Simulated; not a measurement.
Take PbF$_{2}$ in the fluorite structure (space group Fm-3m, No. 225; a = 6.001 Å) as the base. Axes: x, y, z lie along the cube axes.

Method: PBE, without spin-orbit coupling.

For the base:

* **Shortest interatomic distance**: 2.598 Å

One thing is altered: tensile biaxial strain of 0.50 % in the plane normal to [001], as in epitaxy on a mismatched substrate; the out-of-plane cell vector and the atoms relax.

**Question.** What happens to the out-of-plane strain?

**Answer.** The out-of-plane strain amounts to -0.47 %.

**Question.** Predict the new shortest interatomic distance.

**Answer.** The shortest interatomic distance increases by 0.005 Å, from 2.598 Å to 2.603 Å.

No phonon test of stability was made.
